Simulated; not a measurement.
CH4 on the (0001) surface of 4H silicon carbide (outer Si closed by OH, outer C by H; a constructed slab, bottom: C), one in a cell of 33 Å², energies for each. Energies are against CH4(g), without zero-point or thermal terms; each row is named by its start (#2, #3: further inequivalent places of a kind).

Host crystal: 4H silicon carbide, with a band gap (PBE, scalar-relativistic without spin-orbit coupling).

The numbers are results of PBE with D3(BJ) dispersion (plane waves to 420 eV, PAW), not measurements.

Model: 49-atom slab, 11.4 Å thick at the start with caps and adatoms under the adsorbate (thin: gaps and levels are the slab's own), 4x4x1 mesh, Fermi-Dirac 0.01 eV, dipole correction, 20 atoms held, the rest relaxed; each run with such symmetry as its start has; no spin, no spin-orbit, no U.

A negative adsorption energy means that the adsorbate is more stable on the surface than in its reference. Starts that drift may end in the same place. In all three runs the surface OH groups rearrange (the largest move of a host atom from the clean slab is 0.5 Å); the energies and the changes of the vacuum step include this rearrangement and are not those of CH4 alone. Heights count from the host atoms within 0.3 Å of the top one.

```
starting site    E_ads (eV)  height (Å)  nearest host atom (Å)                     bonded to  change of the vacuum step (eV)  lateral drift (Å)
---------------  ----------  ----------  ---------------------  ----------------------------  ------------------------------  -----------------
top H                 -0.20        2.64                 H 2.73  none within bonding distance                            0.25                0.5
hollow H-H-H          -0.19        2.68                 H 2.85  none within bonding distance                            0.24                0.5
hollow H-H-H #2       -0.19        2.68                 H 2.89  none within bonding distance                            0.26                0.3
```
